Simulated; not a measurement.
**YAs, response to strain**

The parent structure is YAs in the rock salt structure (space group Fm-3m, No. 225; relaxed with 0.1 eV smearing).

```
CELL_PARAMETERS angstrom
      0.00000     2.87404     2.87404
      2.87404     0.00000     2.87404
      2.87404     2.87404     0.00000
ATOMIC_POSITIONS crystal
  Y  0.00000 0.00000 0.00000
  As 0.50000 0.50000 0.50000
```

Cartesian axes are those of the cell as printed.

Strains are applied to the cell and any free atomic positions relax; under biaxial strain the out-of-plane vector relaxes too.

Computed with PBEsol (plane waves to 420 eV, PAW, scalar-relativistic without spin-orbit coupling).

Notes on the quantities. energy relative to the base: free energy F; pressure: mean of the normal stresses, compression positive.

```json
[
 {"case": "base", "space group": "Fm-3m (No. 225)", "energy relative to the base": "0 meV/atom", "pressure": "0.0 GPa", "shortest interatomic distance": "2.874 Å"},
 {"case": "biaxial strain −1.11 %, plane normal [110], relaxed out of plane", "space group": "Immm (No. 71)", "energy relative to the base": "+3.1 meV/atom", "pressure": "1.3 GPa", "shortest interatomic distance": "2.842 Å"},
 {"case": "isotropic strain −2.35 %", "space group": "Fm-3m (No. 225)", "energy relative to the base": "+33 meV/atom", "pressure": "6.8 GPa", "shortest interatomic distance": "2.807 Å"},
 {"case": "isotropic strain +1.61 %", "space group": "Fm-3m (No. 225)", "energy relative to the base": "+14 meV/atom", "pressure": "-3.6 GPa", "shortest interatomic distance": "2.920 Å"},
 {"case": "isotropic strain +2.41 %", "space group": "Fm-3m (No. 225)", "energy relative to the base": "+30 meV/atom", "pressure": "-5.1 GPa", "shortest interatomic distance": "2.943 Å"},
 {"case": "uniaxial strain ε_yy = +1.11 %", "space group": "I4/mmm (No. 139)", "energy relative to the base": "+1.7 meV/atom", "pressure": "-0.9 GPa", "shortest interatomic distance": "2.874 Å"},
 {"case": "uniaxial strain ε_yy = +4.08 %", "space group": "I4/mmm (No. 139)", "energy relative to the base": "+21 meV/atom", "pressure": "-2.8 GPa", "shortest interatomic distance": "2.874 Å"}
]
```

Whether these cells are dynamically stable was not tested. The final runs are not spin-polarised.

The program is a code for electronic structure.
